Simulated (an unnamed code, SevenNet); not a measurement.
**Rutile NbO₂ (high-temperature phase), volume per atom**

Reference value: 11.87 Å³/atom (measured, temperature not stated, not corrected to a static lattice, from a published cell, pressure not stated; as tabulated in Hiroi (2015), arXiv:1503.02262).

What do SevenNet-0, LDA, BLYP, PBEsol, rVV10 give, and how far is each from the reference?


```
level (code)     value (Å³/atom)  difference (%)
---------------  ---------------  --------------
SevenNet-0                 12.22            +2.9
LDA (unnamed code)               11.43            -3.7
BLYP (unnamed code)              12.33            +3.9
PBEsol (unnamed code)            11.66            -1.8
rVV10 (unnamed code)             12.17            +2.5
```

The levels aren't ranked against this reference (sources at odds).

The reference isn't brought to a static lattice, while the calculations are for one, so the differences are not the levels' errors alone. NbO₂ takes the rutile structure only at high temperature, so the measured cell was most likely hot: thermal expansion can make it clearly larger than a static one, by an amount that may rival the smaller differences here. The crystal itself was run without spin with LDA, BLYP, PBEsol, rVV10; a magnetic state was not tried in these runs. LDA, BLYP, PBEsol, rVV10: the run has no spin polarisation, so it can have missed a magnetic state. All five levels: symmetry holds this phase in the static calculation, where it need not be a minimum. The unnamed code's density-functional and Hartree–Fock values are scalar-relativistic unless marked +SOC, with PAW data made under PBE.

Machine-learned potentials (SevenNet-0) are trained on DFT data: a solid inside that data is no test of them.

Differences are worked out from the printed values.

The unnamed code is a program for electronic structure.
